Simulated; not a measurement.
A junction of NaI and KCl (rock salt type) with the (001) plane, the lattice of NaI, plain interfaces has a valence offset of -1.85 eV and a conduction offset of -0.24 eV (KCl less NaI; cell of 6/6 layers).

Plane-wave PAW runs of the program at 420 eV without spin–orbit coupling: superlattices relaxed at PBE give the line-up of the potential, and HSE06 the edges of the strained bulks, on coarser meshes and at the points of PBE's edges. Conduction edges are the lowest valleys, and lattices are PBE's, which mostly lie over measured ones. Materials are held in the type named, stable or not, and perovskites are cubic and untilted by symmetry.

The pair is picked from cases where an offset moves by 0.05 eV or more; larger jumps than 0.2 eV per 1 % of strain, or 0.6 eV, are left out as doubtful line-ups.

Problem. How do they change on going to the (110) plane (cell of 7/7 layers)?

Solution. The valence offset moves by +0.07 eV to -1.78 eV, and the conduction offset moves by +0.06 eV to -0.18 eV.
